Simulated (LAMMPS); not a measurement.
System: a melt made from Pt (fcc), 4000 atoms, at 2550 K and 0 GPa, brought to that temperature within a few picoseconds.

All values are model results, not measurements: classical MD, pair style eam, the elements' _u3.eam files (universal-3 set of Foiles, Baskes and Daw), run in LAMMPS.

Q: Give the coordination number, the self-diffusion coefficient of Pt (not corrected for cell size; error set to 5 % at least), the state found, the volume per atom, the density as this potential yields it.

A: coordination number: 12.8 (counted to 3.78 Å); self-diffusion coefficient of Pt (not corrected for cell size; error set to 5 % at least): (7.4 ± 0.4) × 10^-5 cm²/s; state found: liquid; volume per atom: 16.978 ± 0.003 Å³; density: 19.080 ± 0.003 g/cm³.
